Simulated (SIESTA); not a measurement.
Worked example: self-consistent single point of CuNiO2 (C2/m, 4 atoms in the cell) in SIESTA.

Method: GGA PBEsol, numerical atomic orbitals DZP, PseudoDojo PBEsol standard norm-conserving potentials (rewritten from UPF to PSML) (SIESTA 5.4.2).

```xyz
4
Lattice="2.7060 -1.4113 0.0000 2.7060 1.4113 0.0000 -2.6848 0.0000 4.9293" Properties=species:S:1:pos:R:3 pbc="T T T"
Cu     0.0000     0.0000     0.0000
Ni    -1.3424     0.0000     2.4646
O      2.3684     0.0000     1.3245
O      0.3588     0.0000     3.6048
```
Moments meant for the start (each program seeds them in its own way; μB, in the order of the atoms Cu Ni O O): 1.0 2.0 0.0 0.0.

Reference input (self-consistent single point, DFT, LDA PW92, numerical atomic orbitals DZP, PseudoDojo LDA standard norm-conserving potentials (rewritten from UPF to PSML)): XC.functional = LDA; XC.authors = PW92; potentials = PseudoDojo LDA standard; PAO.BasisSize = DZP; PAO.EnergyShift = 0.01 Ry; MeshCutoff = 350 Ry; kgrid.MonkhorstPack = 8 8 4; OccupationFunction = FD; ElectronicTemperature = 136 meV; Spin = polarized; DM.InitSpin = [1 +1.00, 2 +2.00, 3 +0.00, 4 +0.00]; MaxSCFIterations = 150. This run's input differs from it in these lines:

```diff
@@ -1,2 +1,2 @@
-# files in the folder: Cu.psml Ni.psml O.psml (PseudoDojo LDA standard)
+# files in the folder: Cu.psml Ni.psml O.psml (PseudoDojo PBEsol standard)
 SystemName  CuNiO2
@@ -25,4 +25,4 @@
 
-XC.functional                LDA
-XC.authors                   PW92
+XC.functional                GGA
+XC.authors                   PBEsol
 PAO.BasisSize                DZP
```

Output (repeated stretches shortened):

```
        iscf     Eharris(eV)        E_KS(eV)     FreeEng(eV)     dDmax    Ef(eV) dHmax(eV)
   scf:    1   -10056.074966   -10427.095671   -10427.330413  1.827894  2.158032 92.547106
     spin moment: {S} , |S| = {        0.0        0.0    0.67175 }     0.67175
   scf:    2   -10356.439124   -10548.770043   -10548.964144  0.997293  1.233796 54.096256
     spin moment: {S} , |S| = {        0.0        0.0    3.23000 }     3.23000
   scf:    3   -10627.368645   -10595.241668   -10595.454891  0.644144 -0.931218 26.607792
     spin moment: {S} , |S| = {        0.0        0.0    2.65962 }     2.65962
   [... lines left out ...]
     spin moment: {S} , |S| = {        0.0        0.0    1.11079 }     1.11079
   scf:   24   -10609.562396   -10609.562375   -10609.667246  0.000035 -3.028506  0.000953
     spin moment: {S} , |S| = {        0.0        0.0    1.11077 }     1.11077
   scf:   25   -10609.562492   -10609.562433   -10609.667246  0.000097 -3.028638  0.000289
     spin moment: {S} , |S| = {        0.0        0.0    1.11070 }     1.11070
   scf:   26   -10609.562429   -10609.562431   -10609.667246  0.000007 -3.028671  0.000166
     spin moment: {S} , |S| = {        0.0        0.0    1.11074 }     1.11074
SCF Convergence by DM+H criterion
max |DM_out - DM_in|         :     0.0000072233
max |H_out - H_in|      (eV) :     0.0001660677
SCF cycle converged after 26 iterations

Using DM_out to compute the final energy and forces

siesta: E_KS(eV) =           -10609.5624

siesta: E_KS - E_eggbox =    -10609.5624

siesta: Atomic forces (eV/Ang):
     1   -0.000000   -0.000000    0.000000
     2   -0.000000    0.000000   -0.000000
     3    0.106536    0.000000    0.830373
     4   -0.106536    0.000000   -0.830373
   Tot    0.000000    0.000000   -0.000000
   Max    0.830373
   Res    0.341777    sqrt( Sum f_i^2 / 3N )
   Max    0.830373    constrained

Stress tensor Voigt[x,y,z,yz,xz,xy] (kbar):      103.67       26.57       38.91       -0.00       23.59        0.00
(Free)E + p*V (eV/cell)   -10610.9923
   [... lines left out ...]
siesta: FreeEng =    -10609.667246
siesta: Cell volume =         37.649852 Ang**3
siesta:         -56.38582782        -32.56404960  kBar
   [... lines left out ...]
              0.006   0.006   0.007   0.005   0.006

mulliken: Qtot =       23.945

Mulliken Atomic Populations:
Atom #   charge [q] valence [e]      Sz [e]  Species
     1     0.337534   18.662466   -0.208779  Cu
     2     0.572826   17.427174    1.212909  Ni
     3    -0.455180    6.455180    0.053303  O
     4    -0.455180    6.455180    0.053303  O
 Total     0.000000                1.110737
```

The run converged in 26 iterations. Against the reference run the pressure goes from -13.52 to -5.64 GPa, the largest force goes from 0.951 to 0.837 eV/Å and the size of the net moment moves little (0.26 to 0.28 μB/atom).

The starting cell comes from a database of computed structures (which also holds hypothetical and non-ambient phases and stackings), without a prior relaxation at this level. Its lattice was rescaled by a random factor within 2.5 % of one. The moments on Cu and Ni were started parallel, but the small one on Cu ended opposite to that on Ni; magnetic orders that need a larger cell were not tried. Values carry the incompleteness of an atom-centred basis. With a pressure of about -6 GPa the cell is away from its equilibrium volume at this level.

Cost on one core of a shared machine: roughly 50 s.
